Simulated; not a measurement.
Base system: SnS in the GeS type structure (space group Pnma, No. 62; a = 11.155 Å, b = 4.000 Å, c = 4.261 Å). Axes: x, y, z lie along a, b, c of the conventional cell.

Modification: tensile biaxial strain of 2.20 % in the plane normal to [001], as in epitaxy on a mismatched substrate; the out-of-plane cell vector and the atoms relax.

Levels (PAW): PBE-D3(BJ) (420 eV, no spin-orbit coupling); r2SCAN (500 eV, without spin-orbit coupling); HSE06 (420 eV, spin-orbit coupling left out); PBE+SOC (420 eV, noncollinear with spin-orbit coupling).

One geometry, relaxed with PBE-D3(BJ), under each level:

```json
[
 {"level": "PBE-D3(BJ)", "band gap": "0.67 eV", "lowest conduction level above the VBM at special points": "Γ 0.67 eV; U 1.34 eV; Y 1.40 eV; Z 1.40 eV"},
 {"level": "r2SCAN", "band gap": "0.79 eV", "lowest conduction level above the VBM at special points": "Γ 0.79 eV; U 1.47 eV; Y 1.58 eV; Z 1.55 eV"},
 {"level": "HSE06", "band gap": "1.04 eV", "lowest conduction level above the VBM at special points": "Γ 1.04 eV; U 1.71 eV; Y 1.79 eV"},
 {"level": "PBE+SOC", "band gap": "0.65 eV", "lowest conduction level above the VBM at special points": "Γ 0.65 eV; U 1.29 eV; Y 1.36 eV; Z 1.33 eV"}
]
```

Single points use the geometry relaxed with PBE-D3(BJ). The hybrid gap comes from the SCF mesh plus the semilocal run's edge points and a few special points and is an upper bound. Differences between runs with and without spin-orbit coupling are approximate. No phonon test of stability was made.
